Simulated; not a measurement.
Input:

```
CELL_PARAMETERS angstrom
     -2.51206     2.51206     2.56231
      2.51206    -2.51206     2.56231
      2.51206     2.51206    -2.56231
ATOMIC_POSITIONS crystal
  Ba 0.00000 0.00000 0.00000
```

No spin polarisation.

Level of theory: PBE, no spin-orbit coupling. Settings: 19×19×19 k-points, 0.1 eV Fermi–Dirac smearing.

Question: Predict the band gap and stress.

Answer: Band gap: zero
Stress (xx, yy, zz, yz, xz, xy; compression positive): (-0.1, -0.1, -0.2, 0.0, 0.0, 0.0) GPa

The cells carry an imposed strain or load. Whether these cells are dynamically stable was not tested. The cell was made from Ba in the bcc (W type) structure (space group Im-3m, No. 229) by this change: uniaxial strain ε_zz = +2.00 %.
